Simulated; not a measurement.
A self-consistent single point of a (111) slab of HfC (cut from a parent of space group no. 225; 16 atoms in the cell) with the unnamed code.

Method of the run: revPBE, PAW files made with PBE (plane waves; the unnamed code).

The change in words: vacuum of 5 angstrom (first run: 14 Å). Reference geometry:
```
CELL_PARAMETERS angstrom
      6.61940     0.00000     0.00000
      3.30970     5.73257     0.00000
      0.00000     0.00000    18.01340
ATOMIC_POSITIONS crystal
  Hf 0.51821 0.86590 0.46287
  Hf 0.01821 0.36590 0.46287
  Hf 0.51821 0.36590 0.46287
  Hf 0.01821 0.86590 0.46287
  Hf 0.18487 0.53256 0.61140
  Hf 0.68487 0.03256 0.61140
  Hf 0.18487 0.03256 0.61140
  Hf 0.68487 0.53256 0.61140
  C  0.68487 0.03256 0.38860
  C  0.18487 0.53256 0.38860
  C  0.68487 0.53256 0.38860
  C  0.18487 0.03256 0.38860
  C  0.35154 0.69923 0.53713
  C  0.85154 0.19923 0.53713
  C  0.35154 0.19923 0.53713
  C  0.85154 0.69923 0.53713
```

Reference input (self-consistent single point, DFT, revPBE, plane waves, PAW files made with PBE): kpoints.mp_grid.grid = 3 3 1; hamiltonian.xc = revpbe; hamiltonian.pseudopotentials = {kind: paw} (the program's default PAW files); scf.occupations.method = methfessel_paxton; scf.occupations.width = 0.136 eV. This run's input differs from it in these lines:

Unnamed-code input:
```diff
@@ -5,20 +5,20 @@
     - [3.309700, 5.732569, 0.000000]
-    - [0.000000, 0.000000, 18.013400]
+    - [0.000000, 0.000000, 9.013386]
   atoms:
-    - { symbol: Hf, position: [0.518206, 0.865897, 0.462867] }
-    - { symbol: Hf, position: [0.018206, 0.365897, 0.462867] }
-    - { symbol: Hf, position: [0.518206, 0.365897, 0.462867] }
-    - { symbol: Hf, position: [0.018206, 0.865897, 0.462867] }
-    - { symbol: Hf, position: [0.184873, 0.532564, 0.611400] }
-    - { symbol: Hf, position: [0.684873, 0.032564, 0.611400] }
-    - { symbol: Hf, position: [0.184873, 0.032564, 0.611400] }
-    - { symbol: Hf, position: [0.684873, 0.532564, 0.611400] }
-    - { symbol: C, position: [0.684873, 0.032564, 0.388600] }
-    - { symbol: C, position: [0.184873, 0.532564, 0.388600] }
-    - { symbol: C, position: [0.684873, 0.532564, 0.388600] }
-    - { symbol: C, position: [0.184873, 0.032564, 0.388600] }
-    - { symbol: C, position: [0.351540, 0.699230, 0.537133] }
-    - { symbol: C, position: [0.851540, 0.199230, 0.537133] }
-    - { symbol: C, position: [0.351540, 0.199230, 0.537133] }
-    - { symbol: C, position: [0.851540, 0.699230, 0.537133] }
+    - { symbol: Hf, position: [0.518206, 0.865897, 0.425789] }
+    - { symbol: Hf, position: [0.018206, 0.365897, 0.425789] }
+    - { symbol: Hf, position: [0.518206, 0.365897, 0.425789] }
+    - { symbol: Hf, position: [0.018206, 0.865897, 0.425789] }
+    - { symbol: Hf, position: [0.184873, 0.532564, 0.722635] }
+    - { symbol: Hf, position: [0.684873, 0.032564, 0.722635] }
+    - { symbol: Hf, position: [0.184873, 0.032564, 0.722635] }
+    - { symbol: Hf, position: [0.684873, 0.532564, 0.722635] }
+    - { symbol: C, position: [0.684873, 0.032564, 0.277365] }
+    - { symbol: C, position: [0.184873, 0.532564, 0.277365] }
+    - { symbol: C, position: [0.684873, 0.532564, 0.277365] }
+    - { symbol: C, position: [0.184873, 0.032564, 0.277365] }
+    - { symbol: C, position: [0.351540, 0.699230, 0.574211] }
+    - { symbol: C, position: [0.851540, 0.199230, 0.574211] }
+    - { symbol: C, position: [0.351540, 0.199230, 0.574211] }
+    - { symbol: C, position: [0.851540, 0.699230, 0.574211] }
 kpoints:
```

The program printed (abridged):

```
SCF iter   1: F=—  HF=-127865.118391 eV  |F-HF|=—  |Δ(HF+E_count)|=         —  Δρ=8.82e-2  dr2=1.77e2  ethr=3.10e-3  ⟨swp⟩=5.3  Hψ=1391  notcnv=0
all-band conjugate gradients solve this SCF's bands
preconditioner: auto → LDOS
SCF iter   2: F=—  HF=-127869.631983 eV  |F-HF|=—  |Δ(HF+E_count)|=    4.51e0  S|Δr|=    0.00e0  Δρ=1.16e-1  dr2=1.34e2  ethr=3.10e-3  ⟨swp⟩=4.0  Hψ=1014  notcnv=0  defer=35
   [... lines left out ...]
SCF iter  13: F=—  HF=-127853.532473 eV  |F-HF|=—  |Δ(HF+E_count)|=   2.82e-8  S|Δr|=    0.00e0  Δρ=9.49e-6  dr2=4.28e-7  ethr=1.39e-9  ⟨swp⟩=2.3  Hψ=757  notcnv=0  defer=31
SCF iter  14: F=—  HF=-127853.532473 eV  |F-HF|=—  |Δ(HF+E_count)|=   3.18e-7  S|Δr|=    0.00e0  Δρ=5.24e-6  dr2=2.66e-7  ethr=1.00e-12  ⟨swp⟩=8.3  Hψ=11972  notcnv=0
SCF iter  15: F=-127853.532473 eV  HF=-127853.532473 eV  |F-HF|=1.88e-8  |Δ(HF+E_count)|=   2.73e-8  S|Δr|=    0.00e0  Δρ=1.96e-6  dr2=3.44e-8  ethr=4.17e-11  ⟨swp⟩=5.7  Hψ=2119  notcnv=0
SCF 1 converged in 15 iterations: F = -127853.532473 eV  dr2 = 3.44e-8
Stability not checked (fill_not_monotonic)
Free energy (F): -127853.532473 eV
Internal energy: -127853.491047 eV  (E = F + TS)
E sigma→0 (E₀):  -127853.522116 eV
Entropy (-TS):   -0.041426 eV (-2.589 meV/atom)
Fermi energy:    9.335532 eV
--- Forces (eV/Å), atoms counted from 1 ---
  atom   1  Hf     0.00000000    -0.00000000    -1.73713779
  atom   2  Hf     0.00000000    -0.00000000    -1.73713779
  atom   3  Hf     0.00000000    -0.00000000    -1.73713779
  atom   4  Hf     0.00000000    -0.00000000    -1.73713779
   [... lines left out ...]
  atom  16  C     -0.00000000     0.00000000     1.32549607
--- Stress (GPa, compression-positive) ---
       -5.327081       0.000000       0.000000
        0.000000      -5.327081      -0.000000
        0.000000      -0.000000      -5.606348
  P = ⅓ Tr σ = -5.4202 GPa (-54.202 kbar)
  The stress holds the Pulay correction. Without it, at fixed plane waves, as pw.x and ABINIT print it: P = -5.5108 GPa
```

The run converged in 15 iterations. Against the reference run the free energy falls by 14.4 meV/atom and the largest force goes from 1.665 to 1.737 eV/Å.

The starting cell comes from a database of computed structures (which also holds hypothetical and non-ambient phases and stackings), without a prior relaxation at this level. The slab is cut from that crystal, and its faces are unrelaxed. Its lattice was rescaled in the plane by a random factor within 2.5 % of one. Spin-orbit coupling is off. Spin polarisation is off, though cut faces can carry moments; the slab shows no gap. The two faces of this cut differ, and no dipole correction was used. Forces in this geometry exceed 1 eV/Å.
